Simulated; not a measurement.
Effective masses and thermopower of CdTe (R3m)

Given:

```
CELL_PARAMETERS angstrom
      0.05350     3.25448     3.25448
      3.25448     0.05350     3.25448
      3.25448     3.25448     0.05350
ATOMIC_POSITIONS crystal
  Cd 0.00168 0.00168 0.00168
  Te 0.24832 0.24832 0.24832
```

Method: PBE with spin-orbit coupling, rigid bands (plane waves, PAW). Condition of this run: biaxial stress in (111) of 1 GPa (compression positive) (the target of the relaxation). Geometry: cell and atoms relaxed with PBEsol, then loaded as said.

```json
{
  "band_gap": "0.49 eV",
  "electron conductivity mass (300 K, dilute)": "0.068 mₑ",
  "hole conductivity mass (300 K, dilute)": "0.37 mₑ",
  "effective density of states N_c (300 K)": "3.9e17 cm⁻³",
  "effective density of states N_v (300 K)": "5.9e18 cm⁻³",
  "density_of_states_mass_electrons": "0.062 mₑ",
  "density_of_states_mass_holes": "0.38 mₑ",
  "Seebeck coefficient, n-type 1e19 cm⁻³, 300 K": "-49 μV/K",
  "Seebeck coefficient, p-type 1e19 cm⁻³, 300 K": "218 μV/K",
  "best p-type power factor at 300 K for τ = 10 fs (best axis; densities from 1e16 to 1e21 cm⁻³ tried, whether or not they can be reached)": "5.0 μW/(cm·K²) at 1e20 cm⁻³"
}
```

Rigid bands; masses and Seebeck coefficients take one relaxation time τ for all states and one kind of carrier; polarons and phonon drag are left out. Geometry: cell and atoms relaxed with PBEsol.
